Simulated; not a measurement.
# rock-salt TiN: the defect Ti vacancy

The numbers are results of PBE, PAW (plane waves to 420 eV), not measurements. Cell and caveats: 64-site cell; 4×4×4 shifted k-points; start: the Ti site; no Hubbard U; not converged in cell size; the relaxation kept the symmetry of the starting site.

Neighbours after relaxation, in Å: of the emptied site: N 2.16, N 2.16, N 2.16, N 2.16, N 2.16, N 2.16.

Formation energies E_f are those of the neutral cell. Chemical conditions: N-rich (Δμ(Ti) = -3.43 eV; only phases computed here count, gases as isolated molecules at 0 K); Ti-rich (Δμ(Ti) = 0.00 eV; only phases computed here count, gases as isolated molecules at 0 K). Reference phases: Ti: hcp Ti.

| charge | moment (μB) | point group | largest move off a lattice site (Å) | E_f, N-rich (eV) | E_f, Ti-rich (eV) |
|---|---|---|---|---|---|
| 0 | not spin-polarised | Oh | 0.07 | -0.07 | 3.36 |

Point groups are those of the whole cell at tolerances of 0.03 and 0.1 Å ("near" where only the looser one holds); none is given for unsettled states.

All states together cost roughly 6 core-minutes.
